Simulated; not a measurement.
Consider the following.

```xyz
3
Lattice="-1.6271 1.6271 3.9544 1.6271 -1.6271 3.9544 1.6271 1.6271 -3.9544" Properties=species:S:1:pos:R:3 pbc="T T T"
W      0.0000     0.0000     0.0000
Si     0.0000     0.0000     2.6540
Si     0.0000     0.0000     5.2547
```

No spin polarisation.

Calculations: DFT with r2SCAN, PAW potentials and a 500 eV plane-wave cutoff, spin-orbit coupling left out, earlier PAW set. k-mesh 25×25×25 (Γ-centred); smearing 0.1 eV (Fermi–Dirac).

Task: Estimate the pressure (mean of the normal stresses, compression positive).

Result: -8.4 GPa.

Task: Estimate the band gap.

Result: Zero.

Task: Predict the space group.

Result: I4/mmm (No. 139).

The cells carry an imposed strain or load. Whether these cells are dynamically stable was not tested. All final runs are without spin polarisation. The cell was made from WSi2 (space group I4/mmm, No. 139) by this change: isotropic strain +1.31 %.
